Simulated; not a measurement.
**Response to strain in CsSnI3**

The reference is CsSnI3 in the cubic perovskite structure (space group Pm-3m, No. 221; a = 6.131 Å). Axes: x, y, z lie along the cube axes.

Strains are applied to the cell and any free atomic positions relax; under biaxial strain the out-of-plane vector relaxes too.

Calculations: PBEsol (PAW; 420 eV plane waves; no SOC).

| biaxial strain, plane normal [001], relaxed out of plane (%) | band gap (eV) |
|---|---|
| 0 | 0.10 |
| 0.6 | 0.13 |
| 1.2 | ? |
| 1.8 | 0.19 |
| 2.4 | 0.22 |
| 3 | 0.24 |

Fit E_g = E₀ + Dε (ε in %) to the rows shown and predict the withheld row.

Least squares on the printed values gives E₀ = 0.10 eV, D = 47.7 meV per % of strain (largest residual 0.00 eV); this predicts 0.16 eV, and the run gives 0.16 eV, in agreement.

Spin-orbit coupling, missing from the scalar runs, can matter with I. No phonon test of stability was made. Many cubic perovskites are stable only at high temperature; tilts and polar distortions were not tested. A zero or small gap of CsSnI3 can be the functional's error rather than a property of the material.
